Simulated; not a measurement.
Defect migration in hcp Ru: interstitial Cl, neutral cell. Level of theory: PBE, PAW (plane waves to 420 eV).

Settings: 36 host sites, the relaxed PBE lattice, a 2×2×2 k-point mesh shifted by half a step along c, smearing 0.10 eV, spin-restricted, no image-charge correction. No zero-point or tunnelling terms. Sites that were not tried may lie lower. The start lies 0.30 eV above the lowest site run (PBE).

Barriers: single points on a 4×4×4 k-point mesh shifted by half a step along c at the bands' geometries (they differ from the bands' own by up to 0.20 eV, and are uncertain by about as much).

The step: a concerted move, in which Cl travels most; the atom moves 1.62 Å along (0.33, -0.33, -0.10) of the unit cell; the moving atom starts with neighbours Ru at 2.04, 3 Ru at 2.06 Å and ends with 6 Ru at 2.14 Å.

Q: What migration barrier of this step does PBE, PAW give?

A: 0.70 eV forward and 0.99 eV backward. At the saddle the moving atom has neighbours Ru at 2.03, 2 Ru at 2.04, 2 Ru at 2.49, Ru at 2.51, Ru at 2.56 Å. The saddle point's order was not checked, and it lies on a symmetry element of the cell, where a band can be held.
